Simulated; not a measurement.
The reference is BeS in the zinc blende structure (space group F-43m, No. 216; a = 4.8761 Å). Axes: x, y, z lie along the cube axes.

Calculations: DFT with PBE, PAW potentials and a 420 eV plane-wave cutoff, no SOC.

Base values:

```
Item                   Value
-------------------  -------
Smallest direct gap  5.61 eV
```

The change: biaxial strain −1.25 %, plane normal [111], relaxed out of plane (Cartesian); in-plane vectors clamped, the third vector and the atoms free.

Task: Estimate the effect on the ratio −ε⊥/ε∥ and smallest direct gap.

Result: The ratio −ε⊥/ε∥ is 0.38; the smallest direct gap falls by 0.22 eV to 5.39 eV.

Stability against distortions was not tested.
